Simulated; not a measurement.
Take SrTiO$_{3}$ in the cubic perovskite structure (space group Pm-3m, No. 221; a = 3.936 Å) as the base. Axes: x, y, z lie along the cube axes.

Level of theory: PBE (plane waves to 420 eV, PAW, no SOC).

Perturbation: the cell is stretched by 3.00 % along z with no lateral relaxation; the atoms relax in the strained cell.

**Question.** Predict the stress tensor and what it implies for the stiffness.

**Answer.** Stress of the strained cell less that of the base (GPa, compression positive):
```
  -2.76    0.00    0.00
   0.00   -2.76    0.00
   0.00    0.00   -8.02
```

Then −Δσ_ii/ε with ε = 0.0300 gives secant stiffness values (nonlinear terms included at this strain): C33 ≈ 267 GPa, C13 ≈ 92 GPa and C23 ≈ 92 GPa.

As a check, the harmonic strain energy −½ V₀ Δσ:ε is 9.2 meV/atom; the computed energy rise is 9.6 meV/atom.

Stability against distortions was not tested. The final runs are not spin-polarised. Many cubic perovskites are stable only at high temperature; tilts and polar distortions were not tested.

The program is a quantum-chemistry and plane-wave code.
